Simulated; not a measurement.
# BAs: response to strain

The parent structure is BAs in the zinc blende structure (space group F-43m, No. 216).

```
CELL_PARAMETERS angstrom
      0.00000     2.38395     2.38395
      2.38395     0.00000     2.38395
      2.38395     2.38395     0.00000
ATOMIC_POSITIONS crystal
  B  0.00000 0.00000 0.00000
  As 0.25000 0.25000 0.25000
```

Cartesian axes are those of the cell as printed.

Strains are applied to the cell and any free atomic positions relax; under biaxial strain the out-of-plane vector relaxes too.

The values are results of Kohn–Sham DFT with the PBEsol functional, run with PAW and 420 eV plane waves, scalar-relativistic without spin-orbit coupling, not measurements.

Candidates:
(a) biaxial strain +0.50 %, plane normal [001], relaxed out of plane
(b) biaxial strain +1.00 %, plane normal [001], relaxed out of plane
(c) biaxial strain −1.00 %, plane normal [001], relaxed out of plane
(d) biaxial strain +3.00 %, plane normal [001], relaxed out of plane
(e) biaxial strain −0.50 %, plane normal [001], relaxed out of plane

Notes on the quantities. in-plane stress: mean in-plane stress (compression positive).

### Question
Order them by in-plane stress, lowest first.

### Answer
(d) biaxial strain +3.00 %, plane normal [001], relaxed out of plane (-8.4 GPa), (b) biaxial strain +1.00 %, plane normal [001], relaxed out of plane (-3.0 GPa), (a) biaxial strain +0.50 %, plane normal [001], relaxed out of plane (-1.5 GPa), (e) biaxial strain −0.50 %, plane normal [001], relaxed out of plane (+1.6 GPa), (c) biaxial strain −1.00 %, plane normal [001], relaxed out of plane (+3.2 GPa)

Whether these cells are dynamically stable was not tested.
